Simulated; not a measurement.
zinc blende ZnTe, (001) cell, strained to ZnSe (held in plane at the lattice of ZnSe): strain -7.23 and -7.23 % in plane, +7.44 % along the normal after relaxing.

```
CELL_PARAMETERS angstrom
      4.05397     0.00000     0.00000
      0.00000     4.05397     0.00000
      0.00000     0.00000     6.63958
ATOMIC_POSITIONS crystal
  Zn 0.00000 0.00000 0.00000
  Te 0.50000 0.00000 0.25000
  Zn 0.50000 0.50000 0.50000
  Te 0.00000 0.50000 0.75000
```

Levels used, each named beside its values: PBE (plane waves to 420 eV, PAW); HSE06 (plane waves to 420 eV, PAW). Geometries and values that name no level are of the first. No spin–orbit coupling; with elements this heavy it can move edges by tenths of an eV. Its k-point mesh 8×8×5, Fermi–Dirac width 0.01 eV. HSE06 ran on meshes of its own (5×5×3); its edges and gaps are taken over the mesh and over extra points off it, mostly where PBE has its edges.

All levels ran on one geometry.

```
level   mesh    gap (eV)  valence edge over the mean potential (eV)  conduction edge (eV)
-----  -----  ----------  -----------------------------------------  --------------------
PBE    8×8×5        1.06                                       1.44                  2.50
HSE06  5×5×3  (withheld)                                 (withheld)            (withheld)
```

Question: What belongs in the gaps?

Answer: 
- HSE06, gap (eV): 2.07
- HSE06, valence edge over the mean potential (eV): 0.94
- HSE06, conduction edge (eV): 3.01
